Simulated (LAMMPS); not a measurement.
Fault surfaces of Al (fcc) on several planes, rigid shifts with relaxation along the normal.

All values are model results, not measurements: classical force field (static), pair style meam, file MoCoNiVFeAlCr_2nn.meam (LAMMPS).

| plane | largest on the first line | largest on the surface | first line along |
|---|---|---|---|
| (001) | 480 mJ/m² | 975 mJ/m² | [1-10] |
| (110) | 977 mJ/m² | 1240 mJ/m² | [001] |
| (111) | 330 mJ/m² | 369 mJ/m² | [1-10] |
